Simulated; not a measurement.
What uniaxial strain ε_zz = −3.00 % does to SnSe2

The reference is SnSe2 in the CdI2 type structure (space group P-3m1, No. 164; a = 3.840 Å, c = 6.007 Å; layered, stacked along the Cartesian z axis). Axes: x lies along a and z along c of the hexagonal cell.

The change: uniaxial strain ε_zz = −3.00 %, all other strain components held at zero; the atoms relax in the strained cell.

Level of theory: plane-wave PAW DFT at the PBE-D3(BJ) level (unnamed code 420 eV), no SOC. Settings: 10×10×6 k-points, 0.05 eV Fermi–Dirac smearing.

The volume per atom shrinks by 0.77 Å³, from 25.57 Å³ to 24.80 Å³ and the space group remains P-3m1 (No. 164). The shortest interatomic distance falls by 0.0074 bohr, from 5.160 bohr to 5.152 bohr and the energy increases by 2.5 meV/atom. The band gap decreases by 0.21 eV, from 0.36 eV to 0.15 eV and the gap character remains indirect, K–Γ (79 % along) → k = (0, 0.400, 1/3) in the run's primitive reciprocal basis. The smallest direct gap falls by 0.18 eV, from 0.82 eV to 0.64 eV and the width of the top valence band grows by 0.36 eV (1.99 eV → 2.35 eV). The electron mass is 0.17 mₑ along x, 0.64 mₑ along y, 0.18 mₑ along z (off the special points) and the largest internal atomic displacement amounts to 0.041 Å. The stress (xx, yy, zz, yz, xz, xy; compression positive) amounts to (0.68, 0.68, 1.11, 0.00, 0.00, 0.00) GPa.

Effective masses come from finite differences of ±0.01 Å⁻¹. Stability against distortions was not tested. The zero or small gap of SnSe2 under uniaxial strain ε_zz = −3.00 % can change with the level of theory.
